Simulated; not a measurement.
Data:

```yaml
crystal:
  lattice:
    - [3.96450, -0.03936, 0.01246]
    - [-0.03936, 3.93048, 0.05241]
    - [0.01274, 0.05359, 4.08550]
  atoms:
    - { symbol: Ti, position: [0.51192, 0.50841, 0.45012] }
    - { symbol: Ba, position: [0.00393, 0.00308, 0.93392] }
    - { symbol: O, position: [0.49784, 0.49712, 0.89917] }
    - { symbol: O, position: [0.49440, 0.99524, 0.41015] }
    - { symbol: O, position: [0.99191, 0.49615, 0.41264] }
```

No spin polarisation.

Calculations: Kohn–Sham DFT with the PBEsol functional, run with PAW and 420 eV plane waves, no SOC. k-mesh 8×8×8 (Γ-centred); smearing 0.05 eV (Fermi–Dirac).

### Question
Estimate the gap character.

### Answer
Indirect, R₂ → Γ.

### Question
What is the computed pressure (mean of the normal stresses, compression positive)?

### Answer
0.26 GPa.

The cells carry an imposed strain or load. No phonon test of stability was made. The final runs are not spin-polarised. The cell was made from BaTiO3 (space group P4mm, No. 99) by this change: strain tensor (xx, yy, zz, yz, xz, xy) = (+0.23, −0.63, +1.02, +1.33, +0.32, −1.00) %.
